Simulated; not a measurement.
wurtzite AlN, (11-20) cell, strained to GaN (held in plane at the lattice of GaN): strain +2.81 and +4.50 % in plane, -1.68 % along the normal after relaxing.

```xyz
8
Lattice="5.5739 0.0000 0.0000 0.0000 5.2437 0.0000 0.0000 0.0000 3.0775" Properties=species:S:1:pos:R:3 pbc="T T T"
Al    -0.0051    -0.0006     0.0000
N     -0.0202     1.9722     0.0000
Al     3.7210     2.6213     0.0000
N      3.7362     4.5941     0.0000
Al     2.7819    -0.0006     1.5388
N      2.7667     1.9722     1.5388
Al     0.9340     2.6213     1.5388
N      0.9492     4.5941     1.5388
```

Values marked by level come from PBE (plane waves to 420 eV, PAW); r2SCAN (plane waves to 500 eV, PAW); PBE with spin-orbit coupling (plane waves to 420 eV, PAW); HSE06 (plane waves to 420 eV, PAW); HSE06 with spin-orbit coupling (plane waves to 420 eV, PAW). Geometries and values that name no level are of the first. Values not marked SOC have no spin–orbit coupling; PBE gaps are too small against experiment. Its k-point mesh 6×6×10, Fermi–Dirac width 0.01 eV. HSE06 ran on meshes of its own (4×4×7, 3×3×6); its edges and gaps are taken over the mesh and over extra points off it, mostly where PBE has its edges.

All levels ran on one geometry.

```
level        mesh  gap (eV)  valence edge over the mean potential (eV)  conduction edge (eV)
---------  ------  --------  -----------------------------------------  --------------------
PBE        6×6×10      3.43                                       3.31                  6.74
r2SCAN     6×6×10      4.05                                       3.06                  7.10
HSE06       4×4×7         ?                                          ?                     ?
PBE+SOC    6×6×10      3.43                                       3.31                  6.74
HSE06+SOC   3×3×6         ?                                          ?                     ?
```

Task: Complete the blanks.

Result: 
- HSE06, gap (eV): 4.75
- HSE06, valence edge over the mean potential (eV): 2.40
- HSE06, conduction edge (eV): 7.14
- HSE06+SOC, gap (eV): 4.75
- HSE06+SOC, valence edge over the mean potential (eV): 2.40
- HSE06+SOC, conduction edge (eV): 7.14
